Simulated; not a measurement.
Zinc-blende SiC (3C), strained to Imm2, PBE with spin-orbit coupling, rigid bands: Condition of this run: uniaxial stress along [110] of -5 GPa (compression positive) (the target of the relaxation). band gap 1.25 eV, N_c = 5.18e18 cm⁻³ and N_v = 5.66e19 cm⁻³ at 300 K, conductivity masses along x (a = (0.01, 2.19, 2.17) Å; b = (2.19, 0.01, 2.17) Å; c = (2.20, 2.20, 0.00) Å) of 0.242 mₑ (electrons) and 0.690 mₑ (holes). Take k_BT = 0.02585 eV.

A film of it is 3 nm thick, with its normal along x. Estimate the confinement energies in an infinite well.

ħ²π²/(2m t²) = 0.376 eV·nm²/(m/mₑ × t²) gives 173 meV for electrons and 60.6 meV for holes, so the gap would widen to about 1.48 eV. Finite barriers and nonparabolic bands lower this, and with several valleys or bands the heaviest mass along the normal sets the lowest level, not this average.

Find the intrinsic carrier density and the intrinsic Fermi level.

n_i = √(N_c N_v) exp(−E_g/2k_BT) = 1.71e19 × exp(−24.18) = 5.4e8 cm⁻³. The level lies (k_BT/2) ln(N_v/N_c) = 31 meV from mid-gap (positive towards the conduction band). Each 0.1 eV added to the gap lowers n_i by a factor of 6.9. PBE strongly underestimates the gap of SiC, so the real n_i is many orders of magnitude lower.

What thermal injection velocity √(2k_BT/πm) limits a ballistic channel along x?

1.09e7 cm/s for electrons and 6.48e6 cm/s for holes, a ratio of √(m_h/m_e) = 1.69, for dilute carriers.

Rigid, parabolic bands with the computed gap; masses take one relaxation time for all states. Geometry: cell and atoms relaxed with PBEsol.
